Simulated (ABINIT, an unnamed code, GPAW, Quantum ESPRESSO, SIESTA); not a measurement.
**LiAsF₆ (P1, 8 atoms in the cell) computed with different codes at matched settings**

Self-consistent single point, at a second geometry (atoms moved at random). First geometry:

```yaml
crystal:
  lattice:
    - [2.47442, 1.42860, 4.37938]
    - [-2.47442, 1.42860, 4.37938]
    - [0.00000, -2.85721, 4.37938]
  atoms:
    - { symbol: Li, position: [0.50000, 0.50000, 0.50000] }
    - { symbol: As, position: [0.00000, 0.00000, 0.00000] }
    - { symbol: F, position: [0.88810, 0.64998, 0.22923] }
    - { symbol: F, position: [0.11190, 0.35002, 0.77077] }
    - { symbol: F, position: [0.22923, 0.88810, 0.64998] }
    - { symbol: F, position: [0.77077, 0.11190, 0.35002] }
    - { symbol: F, position: [0.64998, 0.22923, 0.88810] }
    - { symbol: F, position: [0.35002, 0.77077, 0.11190] }
```

Second geometry:
```
CELL_PARAMETERS angstrom
      2.47442     1.42860     4.37938
     -2.47442     1.42860     4.37938
      0.00000    -2.85721     4.37938
ATOMIC_POSITIONS crystal
  Li 0.49044 0.51958 0.49673
  As 0.98291 0.00347 0.01240
  F  0.90885 0.65830 0.21873
  F  0.11517 0.35117 0.76358
  F  0.22669 0.88074 0.64882
  F  0.75907 0.10384 0.36554
  F  0.65404 0.22786 0.88674
  F  0.36284 0.75504 0.10746
```

Shared settings, as the unnamed code writes them: kpoints.mp_grid.grid = 4 4 4; scf.occupations.method = fixed. Potentials and cutoffs stand in the table.

| code | model | ΔF from the first geometry (meV/atom) | pressure (GPa) | largest force (eV/Å) | gap on the mesh (eV) | cutoff |
|---|---|---|---|---|---|---|
| unnamed code | PBEsol, PAW files made with PBE | 45.0 | -1.19 | 3.999 | 4.878 | default |
| SIESTA | GGA PBEsol, numerical atomic orbitals DZP, PseudoDojo PBEsol standard norm-conserving potentials (rewritten from UPF to PSML) | 54.1 | 4.50 | 5.499 | 4.377 | grid 400 Ry |
| GPAW | PBEsol, GPAW PAW datasets PBEsol (made by gpaw-setup) | 49.6 | – | 4.630 | 4.858 | 950 eV |
| ABINIT | PBEsol, norm-conserving pseudopotentials (PseudoDojo nc-sr-04 PBEsol standard) | 45.7 | -0.78 | 4.094 | 4.818 | 42 Ha |
| Quantum ESPRESSO | PBEsol, GBRV 1.5 ultrasoft (PBESOL) pseudopotentials | 51.2 | 2.61 | 4.882 | 4.799 | 40 Ry |

Size of the force on each atom (eV/Å): Sizes of forces hide their directions.

```json
[
 {"code": "unnamed code", "Li1": "0.120", "As2": "3.999", "F3": "2.577", "F4": "1.309", "F5": "1.266", "F6": "0.639", "F7": "0.433", "F8": "1.413"},
 {"code": "SIESTA", "Li1": "0.112", "As2": "5.499", "F3": "5.133", "F4": "0.307", "F5": "0.435", "F6": "1.073", "F7": "2.275", "F8": "0.596"},
 {"code": "GPAW", "Li1": "0.118", "As2": "4.630", "F3": "3.404", "F4": "1.098", "F5": "1.122", "F6": "0.396", "F7": "0.908", "F8": "1.267"},
 {"code": "ABINIT", "Li1": "0.122", "As2": "4.094", "F3": "2.655", "F4": "1.329", "F5": "1.281", "F6": "0.645", "F7": "0.445", "F8": "1.429"},
 {"code": "Quantum ESPRESSO", "Li1": "0.118", "As2": "4.882", "F3": "3.849", "F4": "0.878", "F5": "0.925", "F6": "0.381", "F7": "1.248", "F8": "1.090"}
]
```

A dash marks a value that a program does not give, or that is left out as unsure.

Gaps are read on the mesh.

The spread over the programs that give each value: ΔF from the first geometry within 9.1 meV/atom; pressure within 5.69 GPa; largest force within 1.500 eV/Å; gap on the mesh within 0.501 eV.

SIESTA uses small atom-centred bases, whose incompleteness enters pressures, forces and empty levels differently from a plane-wave cutoff. The unnamed code's pressure is given at a fixed set of plane waves, as the other plane-wave codes print theirs; with its correction for the finite basis it is -0.66 GPa (the shift of 0.53 GPa shows how far the cutoff is from converged). The pressure of GPAW is left out: its cutoff lies under the one at which its stress was checked. In the pressure, SIESTA (by 5.29) and Quantum ESPRESSO (by 3.39) lie more than 1 GPa from the median of the plane-wave programs. In the gap, SIESTA (by 0.461) lies more than 0.12 eV from the median of the plane-wave programs.

The starting cell comes from a database of computed structures (which also holds hypothetical and non-ambient phases and stackings), without a prior relaxation at this level. Its lattice was rescaled by a random factor within 2.5 % of one. For this run, on top of that: atoms moved at random.

Left out of this page: CP2K and FLEUR (unsound by tests on forces, stress, charge or solver warnings).

Keys are those of the unnamed code.
